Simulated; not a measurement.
The starting structures come from a database of crystals and need not be the phases stable at ambient conditions.

 Where the default PAW files enter, the runs use the earlier of the program's two default sets.

**Evanescent states of Na₂CO₃ (P6_3/mmc, not sure to be the ambient phase, 12 atoms a cell, 11.9 Å³ an atom) along the normal of (100)**

The numbers are results of r2SCAN (plane waves, PAW), not measurements.

The gap is the functional's own, uncorrected, and κ follows it; spin-orbit coupling is left out.

Energies count from the valence-band top; κ is the least over a 6×6 mesh across the current.

```
E (eV)  κ (1/Å)  where
------  -------  -----
0.10      0.183      Γ
0.28      0.300      Γ
0.47      0.370      Γ
0.67      0.421      Γ
0.85      0.461      Γ
1.04          ?      Γ
1.24          ?      Γ
1.43          ?      Γ
1.61          ?      Γ
1.80          ?      Γ
2.00          ?      Γ
2.19          ?      Γ
2.38          ?      Γ
2.56          ?      Γ
2.75          ?      Γ
2.94          ?      Γ
3.13      0.354      Γ
3.33      0.322      Γ
3.52      0.282      Γ
3.71      0.231      Γ
3.90      0.159      Γ
```

### Question
Complete the blanks.

### Answer

- 1.04, κ (1/Å): 0.485
- 1.24, κ (1/Å): 0.484
- 1.43, κ (1/Å): 0.482
- 1.61, κ (1/Å): 0.477
- 1.80, κ (1/Å): 0.471
- 2.00, κ (1/Å): 0.463
- 2.19, κ (1/Å): 0.452
- 2.38, κ (1/Å): 0.439
- 2.56, κ (1/Å): 0.423
- 2.75, κ (1/Å): 0.404
- 2.94, κ (1/Å): 0.381
